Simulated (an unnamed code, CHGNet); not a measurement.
**C11b WSi2, enthalpy of formation**

Reference value: -0.283 ± 0.02 eV/atom (measured, 298 K, copied from a table, unchecked, not corrected to a static lattice; as tabulated in Wang et al. (2021), doi:10.1038/s41598-021-94550-5).

```json
[
 {"level (code)": "CHGNet 0.3.0", "value (eV/atom)": "-0.372"},
 {"level (code)": "LDA (unnamed code)", "value (eV/atom)": "___"},
 {"level (code)": "PBE (unnamed code)", "value (eV/atom)": "___"},
 {"level (code)": "PBEsol (unnamed code)", "value (eV/atom)": "-0.448"},
 {"level (code)": "PBE-D3(BJ) (unnamed code)", "value (eV/atom)": "___"},
 {"level (code)": "PBE-D4 (unnamed code)", "value (eV/atom)": "-0.453"},
 {"level (code)": "rVV10 (unnamed code)", "value (eV/atom)": "___"},
 {"level (code)": "r²SCAN (unnamed code)", "value (eV/atom)": "-0.311"},
 {"level (code)": "B3LYP (VWN-RPA form) (unnamed code)", "value (eV/atom)": "-0.049"},
 {"level (code)": "HSE06 (unnamed code)", "value (eV/atom)": "-0.370"},
 {"level (code)": "PBE0 (unnamed code)", "value (eV/atom)": "-0.387"},
 {"level (code)": "Hartree–Fock (unnamed code)", "value (eV/atom)": "0.156"}
]
```

**Question.** What belongs in the gaps?

**Answer.** 
- LDA (unnamed code), value (eV/atom): -0.439
- PBE (unnamed code), value (eV/atom): -0.339
- PBE-D3(BJ) (unnamed code), value (eV/atom): -0.475
- rVV10 (unnamed code), value (eV/atom): -0.198

Differences against the reference: CHGNet 0.3.0 -0.089 eV/atom, LDA -0.156 eV/atom, PBE -0.056 eV/atom, PBEsol -0.165 eV/atom, PBE-D3(BJ) -0.192 eV/atom, PBE-D4 -0.170 eV/atom, rVV10 +0.085 eV/atom, r²SCAN -0.028 eV/atom, B3LYP (VWN-RPA form) +0.234 eV/atom, HSE06 -0.087 eV/atom, PBE0 -0.104 eV/atom, Hartree–Fock +0.439 eV/atom.

Once the reference is moved by up to 0.100 eV/atom (a margin picked here for doubts on the reference and the settings, and for temperature and zero-point motion) and values within 0.010 eV/atom count as equal, the nearest can be r²SCAN (-0.028 eV/atom), PBE (-0.056 eV/atom), rVV10 (+0.085 eV/atom), HSE06 (-0.087 eV/atom), CHGNet 0.3.0 (-0.089 eV/atom) or PBE0 (-0.104 eV/atom). Of all the levels shown, Hartree–Fock (+0.439 eV/atom) lies farthest from the reference.

The reference isn't brought to a static lattice, while the calculations are for one, so the differences are not the levels' errors alone.  Density-functional levels without +SOC have no spin–orbit coupling, which shifts binding energies of heavy elements. CHGNet 0.3.0: the energies of CHGNet 0.3.0 can hold anion corrections fitted to measured formation enthalpies. B3LYP (VWN-RPA form), PBE0, Hartree–Fock: the run has no spin polarisation, so it can have missed a magnetic state. HSE06, B3LYP (VWN-RPA form), PBE0, Hartree–Fock: exact exchange on metals, such as the tungsten reference, is sensitive to the k mesh and can open a false gap. HSE06: the run warned that the count of filled bands differs between k points. Each level is taken at its own relaxed cell. Cutoffs and k meshes differ between the levels. The unnamed code's density-functional and Hartree–Fock values are scalar-relativistic unless marked +SOC, with PAW data made under PBE.

Machine-learned potentials (CHGNet 0.3.0) are trained on DFT data: a solid inside that data is no test of them.

Differences are worked out from the printed values.
